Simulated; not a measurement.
A set of cells, compared by their work function (top / bottom face where they differ).

Cell A: a slab of Ru (hcp, P6₃/mmc) cut along (0001), 14 atoms, hexagonal cell of 2.72 Å (6.4 Å²), symmetry P-3m1 within 0.02 Å, 27.8 Å thick under 16 Å of vacuum, in-plane vectors held at the crystal's; planes from bottom to top: Ru × 14; all atoms within 0.5 Å of the crystal's sites, in a cell too small to show a reconstruction; spin state with PBE: run without spin, k-point mesh 20×20×1.
```xyz
14
Lattice="2.7218 0.0000 0.0000 1.3609 2.3571 0.0000 0.0000 0.0000 44.0200" Properties=species:S:1:pos:R:3 pbc="T T T"
Ru     2.7218     1.5714     8.1276
Ru     0.0000     0.0000    10.1907
Ru     2.7218     1.5714    12.3419
Ru     0.0000     0.0000    14.4991
Ru     2.7218     1.5714    16.6448
Ru     0.0000     0.0000    18.7872
Ru     2.7218     1.5714    20.9361
Ru     0.0000     0.0000    23.0839
Ru     2.7218     1.5714    25.2328
Ru     0.0000     0.0000    27.3752
Ru     2.7218     1.5714    29.5209
Ru     0.0000     0.0000    31.6781
Ru     2.7218     1.5714    33.8293
Ru     0.0000     0.0000    35.8924
```

Cell B: a slab of Ru (hcp, P6₃/mmc) cut along (1 0 -1 0), 10 atoms, rectangular cell of 2.72 × 4.29 Å (11.7 Å²), symmetry Pmmn within 0.02 Å, 10.0 Å thick under 16 Å of vacuum, in-plane vectors held at the crystal's; planes from bottom to top: Ru × 10; all atoms within 0.5 Å of the crystal's sites, in a cell too small to show a reconstruction; spin state with PBE: run without spin, k-point mesh 17×11×1.
```xyz
10
Lattice="2.7218 0.0000 0.0000 0.0000 4.2939 0.0000 0.0000 0.0000 26.2143" Properties=species:S:1:pos:R:3 pbc="T T T"
Ru     0.0000     1.0735     8.1125
Ru     1.3609     3.2204     8.7947
Ru     1.3609     1.0735    10.3525
Ru     0.0000     3.2204    11.1262
Ru     2.7218     1.0735    12.7223
Ru     1.3609     3.2204    13.4920
Ru     1.3609     1.0735    15.0881
Ru     2.7218     3.2204    15.8618
Ru     2.7218     1.0735    17.4196
Ru     1.3609     3.2204    18.1018
```

All numbers come from an electronic-structure code, plane waves with PAW, its PAW set soft_1, cutoff 420 eV, 500 eV for r2SCAN. The structures are at rest with PBE, within the held lattices; other levels are single points on them. Neutral cells; Fermi-Dirac smearing of at most 0.10 eV in the solids, energies taken to zero width. The lattices are those relaxed with PBE, so at other levels the solids can be strained, which adds to the spread. Cells are local rest points, mostly with their start's symmetry. Values are for these cell sizes. The runs are scalar-relativistic, without spin-orbit coupling. A dispersion term ran beside these levels; it doesn't touch the electrons. Vacuum level less Fermi level; the slabs are metallic.

Problem. What does r2SCAN give for the work function (top / bottom face where they differ) of each cell (eV)?

Solution. 
| cell | r2SCAN |
|---|---|
| A | 5.00 |
| B | 4.78 |

With r2SCAN the top face's value of A exceeds that of B by 0.22 eV.

Problem. And at the other levels?

Solution. 
```json
[
 {"cell": "A", "PBE": "4.99"},
 {"cell": "B", "PBE": "4.79"}
]
```

With PBE the top face's value of A exceeds that of B by 0.2 eV.
